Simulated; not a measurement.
```yaml
crystal:
  lattice:
    - [8.64870, -0.00025, -0.04904]
    - [-0.00025, 8.64836, -0.09139]
    - [-1.92937, 0.49089, 34.84047]
  atoms:
    - { symbol: Si, position: [0.77329, 0.54401, 0.06498] }
    - { symbol: Si, position: [0.37818, 0.75459, 0.06713] }
    - { symbol: Si, position: [0.58370, 0.14010, 0.06740] }
    - { symbol: Si, position: [0.19323, 0.32256, 0.06632] }
    - { symbol: Si, position: [0.00672, 0.94756, 0.06522] }
    - { symbol: Si, position: [0.52718, 0.57940, 0.03351] }
    - { symbol: Si, position: [0.21004, 0.90432, 0.02313] }
    - { symbol: Si, position: [0.34493, 0.16477, 0.02711] }
    - { symbol: Si, position: [0.92927, 0.33969, 0.04530] }
    - { symbol: Si, position: [0.81228, 0.09802, 0.03100] }
    - { symbol: Si, position: [0.90747, 0.23526, 0.14596] }
    - { symbol: Si, position: [0.50593, 0.44241, 0.14490] }
    - { symbol: Si, position: [0.71934, 0.83436, 0.14493] }
    - { symbol: Si, position: [0.31839, 0.03581, 0.14652] }
    - { symbol: Si, position: [0.10811, 0.63460, 0.14378] }
    - { symbol: Si, position: [0.69532, 0.33764, 0.10688] }
    - { symbol: Si, position: [0.29608, 0.53748, 0.10325] }
    - { symbol: Si, position: [0.50997, 0.93533, 0.10728] }
    - { symbol: Si, position: [0.10418, 0.13385, 0.10938] }
    - { symbol: Si, position: [0.90572, 0.74080, 0.10253] }
    - { symbol: Si, position: [0.82965, 0.53535, 0.22392] }
    - { symbol: Si, position: [0.43078, 0.73563, 0.22375] }
    - { symbol: Si, position: [0.63142, 0.13605, 0.22408] }
    - { symbol: Si, position: [0.22999, 0.33645, 0.22325] }
    - { symbol: Si, position: [0.03145, 0.93509, 0.22364] }
    - { symbol: Si, position: [0.62155, 0.63756, 0.18435] }
    - { symbol: Si, position: [0.22137, 0.83347, 0.18401] }
    - { symbol: Si, position: [0.42275, 0.23884, 0.18480] }
    - { symbol: Si, position: [0.01801, 0.43668, 0.18419] }
    - { symbol: Si, position: [0.82137, 0.03475, 0.18500] }
    - { symbol: Si, position: [0.95152, 0.23712, 0.30187] }
    - { symbol: Si, position: [0.54748, 0.43532, 0.30259] }
    - { symbol: Si, position: [0.75022, 0.83169, 0.30265] }
    - { symbol: Si, position: [0.35027, 0.03365, 0.30173] }
    - { symbol: Si, position: [0.15080, 0.63617, 0.30240] }
    - { symbol: Si, position: [0.73974, 0.33588, 0.26344] }
    - { symbol: Si, position: [0.33936, 0.53466, 0.26285] }
    - { symbol: Si, position: [0.54095, 0.93471, 0.26304] }
    - { symbol: Si, position: [0.14091, 0.13559, 0.26260] }
    - { symbol: Si, position: [0.94051, 0.73520, 0.26300] }
    - { symbol: Si, position: [0.86565, 0.53387, 0.38354] }
    - { symbol: Si, position: [0.47491, 0.73726, 0.38415] }
    - { symbol: Si, position: [0.67048, 0.12968, 0.37731] }
    - { symbol: Si, position: [0.26281, 0.33427, 0.37984] }
    - { symbol: Si, position: [0.07686, 0.93176, 0.37936] }
    - { symbol: Si, position: [0.65754, 0.63200, 0.34307] }
    - { symbol: Si, position: [0.26780, 0.83219, 0.34175] }
    - { symbol: Si, position: [0.45589, 0.23284, 0.34084] }
    - { symbol: Si, position: [0.05447, 0.43973, 0.34174] }
    - { symbol: Si, position: [0.86603, 0.03288, 0.34010] }
    - { symbol: Si, position: [0.95216, 0.16031, 0.45971] }
    - { symbol: Si, position: [0.52644, 0.33425, 0.44105] }
    - { symbol: Si, position: [0.81826, 0.89928, 0.46387] }
    - { symbol: Si, position: [0.41692, 0.09203, 0.45548] }
    - { symbol: Si, position: [0.12798, 0.57218, 0.45275] }
    - { symbol: Si, position: [0.78051, 0.31764, 0.42022] }
    - { symbol: Si, position: [0.36046, 0.53985, 0.42178] }
    - { symbol: Si, position: [0.59486, 0.94245, 0.42150] }
    - { symbol: Si, position: [0.17008, 0.13557, 0.41916] }
    - { symbol: Si, position: [0.96393, 0.75092, 0.41961] }
    - { symbol: N, position: [0.20268, 0.59047, 0.65177] }
    - { symbol: N, position: [0.70327, 0.59027, 0.65230] }
    - { symbol: N, position: [0.45324, 0.84020, 0.65215] }
    - { symbol: N, position: [0.95227, 0.84011, 0.65197] }
    - { symbol: N, position: [0.20263, 0.09003, 0.65213] }
    - { symbol: N, position: [0.70312, 0.09011, 0.65225] }
    - { symbol: N, position: [0.45425, 0.34028, 0.65274] }
    - { symbol: N, position: [0.95287, 0.34013, 0.65199] }
    - { symbol: N, position: [0.43914, 0.59030, 0.59029] }
    - { symbol: N, position: [0.93720, 0.59090, 0.59088] }
    - { symbol: N, position: [0.68733, 0.84098, 0.59135] }
    - { symbol: N, position: [0.18656, 0.84158, 0.58827] }
    - { symbol: N, position: [0.43847, 0.09223, 0.59048] }
    - { symbol: N, position: [0.93725, 0.09083, 0.59112] }
    - { symbol: N, position: [0.68879, 0.34105, 0.59124] }
    - { symbol: N, position: [0.18764, 0.34088, 0.58937] }
    - { symbol: N, position: [0.23281, 0.58849, 0.77263] }
    - { symbol: N, position: [0.73281, 0.58851, 0.77277] }
    - { symbol: N, position: [0.48270, 0.83840, 0.77294] }
    - { symbol: N, position: [0.98268, 0.83834, 0.77245] }
    - { symbol: N, position: [0.23280, 0.08836, 0.77264] }
    - { symbol: N, position: [0.73280, 0.08834, 0.77270] }
    - { symbol: N, position: [0.48281, 0.33852, 0.77293] }
    - { symbol: N, position: [0.98305, 0.33840, 0.77244] }
    - { symbol: N, position: [0.46811, 0.58942, 0.71347] }
    - { symbol: N, position: [0.96821, 0.58929, 0.71344] }
    - { symbol: N, position: [0.71808, 0.83925, 0.71372] }
    - { symbol: N, position: [0.21803, 0.83922, 0.71321] }
    - { symbol: N, position: [0.46813, 0.08924, 0.71348] }
    - { symbol: N, position: [0.96820, 0.08925, 0.71349] }
    - { symbol: N, position: [0.71845, 0.33929, 0.71363] }
    - { symbol: N, position: [0.21817, 0.33935, 0.71330] }
    - { symbol: N, position: [0.26198, 0.58662, 0.89517] }
    - { symbol: N, position: [0.76424, 0.58573, 0.89605] }
    - { symbol: N, position: [0.51331, 0.83725, 0.89780] }
    - { symbol: N, position: [0.01195, 0.83631, 0.89485] }
    - { symbol: N, position: [0.26218, 0.08653, 0.89500] }
    - { symbol: N, position: [0.76383, 0.08745, 0.89576] }
    - { symbol: N, position: [0.51388, 0.33650, 0.89683] }
    - { symbol: N, position: [0.01345, 0.33650, 0.89494] }
    - { symbol: N, position: [0.49771, 0.58800, 0.83433] }
    - { symbol: N, position: [0.99803, 0.58751, 0.83388] }
    - { symbol: N, position: [0.74818, 0.83746, 0.83416] }
    - { symbol: N, position: [0.24722, 0.83746, 0.83404] }
    - { symbol: N, position: [0.49760, 0.08760, 0.83403] }
    - { symbol: N, position: [0.99802, 0.08734, 0.83394] }
    - { symbol: N, position: [0.74886, 0.33754, 0.83352] }
    - { symbol: N, position: [0.24778, 0.33748, 0.83408] }
    - { symbol: Ti, position: [0.45022, 0.59039, 0.65319] }
    - { symbol: Ti, position: [0.95582, 0.58964, 0.65332] }
    - { symbol: Ti, position: [0.70203, 0.84025, 0.65372] }
    - { symbol: Ti, position: [0.20431, 0.84005, 0.65272] }
    - { symbol: Ti, position: [0.45060, 0.09006, 0.65326] }
    - { symbol: Ti, position: [0.95520, 0.09052, 0.65344] }
    - { symbol: Ti, position: [0.70320, 0.34006, 0.65374] }
    - { symbol: Ti, position: [0.20471, 0.34043, 0.65268] }
    - { symbol: Ti, position: [0.18575, 0.59274, 0.59529] }
    - { symbol: Ti, position: [0.69105, 0.59178, 0.59586] }
    - { symbol: Ti, position: [0.44563, 0.84122, 0.59570] }
    - { symbol: Ti, position: [0.93147, 0.84120, 0.59539] }
    - { symbol: Ti, position: [0.18549, 0.08957, 0.59591] }
    - { symbol: Ti, position: [0.69063, 0.09022, 0.59569] }
    - { symbol: Ti, position: [0.44869, 0.34112, 0.59674] }
    - { symbol: Ti, position: [0.93391, 0.34039, 0.59546] }
    - { symbol: Ti, position: [0.48293, 0.58862, 0.77398] }
    - { symbol: Ti, position: [0.98326, 0.58875, 0.77371] }
    - { symbol: Ti, position: [0.73407, 0.83837, 0.77393] }
    - { symbol: Ti, position: [0.23194, 0.83817, 0.77386] }
    - { symbol: Ti, position: [0.48282, 0.08826, 0.77388] }
    - { symbol: Ti, position: [0.98329, 0.08795, 0.77373] }
    - { symbol: Ti, position: [0.73421, 0.33847, 0.77382] }
    - { symbol: Ti, position: [0.23218, 0.33861, 0.77382] }
    - { symbol: Ti, position: [0.21731, 0.58946, 0.71218] }
    - { symbol: Ti, position: [0.71842, 0.58966, 0.71242] }
    - { symbol: Ti, position: [0.46879, 0.83925, 0.71223] }
    - { symbol: Ti, position: [0.96673, 0.83926, 0.71228] }
    - { symbol: Ti, position: [0.21748, 0.08911, 0.71228] }
    - { symbol: Ti, position: [0.71820, 0.08894, 0.71242] }
    - { symbol: Ti, position: [0.46875, 0.33945, 0.71241] }
    - { symbol: Ti, position: [0.96730, 0.33931, 0.71228] }
    - { symbol: Ti, position: [0.51019, 0.58943, 0.89082] }
    - { symbol: Ti, position: [0.01217, 0.58722, 0.89027] }
    - { symbol: Ti, position: [0.76845, 0.83660, 0.89045] }
    - { symbol: Ti, position: [0.25401, 0.83669, 0.89075] }
    - { symbol: Ti, position: [0.51012, 0.08626, 0.89032] }
    - { symbol: Ti, position: [0.01195, 0.08582, 0.89047] }
    - { symbol: Ti, position: [0.77072, 0.33629, 0.88944] }
    - { symbol: Ti, position: [0.25635, 0.33609, 0.89070] }
    - { symbol: Ti, position: [0.25059, 0.58695, 0.83287] }
    - { symbol: Ti, position: [0.74423, 0.58745, 0.83293] }
    - { symbol: Ti, position: [0.49706, 0.83778, 0.83348] }
    - { symbol: Ti, position: [0.99788, 0.83776, 0.83241] }
    - { symbol: Ti, position: [0.24997, 0.08791, 0.83279] }
    - { symbol: Ti, position: [0.74473, 0.08742, 0.83281] }
    - { symbol: Ti, position: [0.49783, 0.33797, 0.83350] }
    - { symbol: Ti, position: [0.99855, 0.33721, 0.83237] }
    - { symbol: Ba, position: [0.16234, 0.87670, 0.50208] }
    - { symbol: Ba, position: [0.24410, 0.32981, 0.50980] }
    - { symbol: Ba, position: [0.53317, 0.88192, 0.98376] }
    - { symbol: Ba, position: [0.61134, 0.33589, 0.97661] }
```

The first 60 atoms are the substrate (Si), the rest the film (TiN-rs).

These are PBE (plane waves to 420 eV, PAW) values and carry that method's errors. Spin–orbit coupling is left out; the runs are not spin-polarised; PBE gaps are too small against experiment. Its k-point mesh 3×3×1, Fermi–Dirac width 0.05 eV.

Describe the bonding at the interfaces and give the barriers.

A periodic stack without vacuum, rock-salt TiN (0 0 1) on silicon (0 0 1), 2 Ba added to 5 surface sites at each interface (film strained to the substrate, started from cuts of the bulks and a machine-learned relaxation; slabs Si60 and N48Ti48Ba4, which can lie off the formulas): substrate slab Si60, film N48Ti48Ba4, surface cells [[-3, -1], [-1, -2]] and [[0, -2], [4, 2]], film strained by +1.8 and +1.8 %, outermost planes Si/Si and NTi/NTi as cut, which need not be the usual terminations and can put a slab off its formula.
```
Item                                                                                       Result
--------------------------------------------------------------------------------  ---------------
interface area                                                                            74.8 Å²
period                                                                                    34.83 Å
heights between the nearest atoms of the two slabs at the two interfaces          1.33 and 1.37 Å
Ba–Si contacts across the interfaces within 1.22 times the sum of covalent radii  24, mean 3.39 Å
hole barrier (PBE)                                                                        0.10 eV
electron barrier (PBE)                                                                    0.51 eV
```
